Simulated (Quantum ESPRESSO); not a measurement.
Troubleshooting Quantum ESPRESSO: a failed run on Gd (P6_3/mmc, 2 atoms in the cell). The aim is a zone-centre phonon calculation with DFT, PBE, plane waves, SSSP 1.1.2 efficiency (PBE) pseudopotentials.

The self-consistent step had converged with these keywords: prefix = scf; ecutwfc = 50 Ry; ecutrho = 400 Ry; occupations = smearing; smearing = cold; degauss = 0.0073499 Ry; nspin = 2; potentials = {Gd: Gd.GGA-PBE-paw-v1.0.UPF}; K_POINTS = automatic 7 7 4 0 0 0; conv_thr = 1e-10 Ry. The next shown step is ph.x.

Input:

```fortran
phonons at the zone centre
&INPUTPH
 prefix = 'scf'
 outdir = './out'
 tr2_ph = 1.0d-14
 fildyn = 'dyn.G'
 niter_ph = 3
/
0.0 0.0 0.0
```

Log, with long lists cut:

```
     Representation #   1 mode #   1

     Self-consistent Calculation

      iter #   1   av.it.:  12.3
      thresh= 1.000E-02 alpha_mix =  0.700 |ddv_scf|^2 =  1.616E-04

      iter #   2   av.it.:  17.6
      thresh= 1.271E-03 alpha_mix =  0.700 |ddv_scf|^2 =  6.189E-04

      iter #   3   av.it.:  15.8
      thresh= 2.488E-03 alpha_mix =  0.700 |ddv_scf|^2 =  1.196E-06
     End of self-consistent calculation

     No convergence has been achieved
   JOB DONE.
STOP 1
```

Q: Find the mistake and give the fix.

A: The fault is an iteration limit that is too low. The loop is cut before its threshold is met, so whatever is printed at the end is not self-consistent. To fix it, raise the limit, or leave it to the default. The run ended unconverged in one of its stages.

On the self-consistent step: the starting cell comes from a database of computed structures (which also holds hypothetical and non-ambient phases and stackings), without a prior relaxation at this level. Its lattice was rescaled by a random factor within 2.5 % of one. The run converged to a total moment of only 8 μB per cell, with an absolute magnetization of 16.25 μB, so part of the spin density points the other way. This isn't the ferromagnetic ground state of Gd, which has about 7 μB or more on each atom. Raising the iteration limit mends only the early stop: the ferromagnetic state must be found first for the phonons to mean anything. With U or open f shells several self-consistent states can exist. The f electrons are in the valence without U or exact exchange, which can misplace them near the Fermi level. Spin-orbit terms, which matter for f shells, are left out. The pressure of about 5 GPa belongs to the state reached here, not to the ferromagnetic ground state.
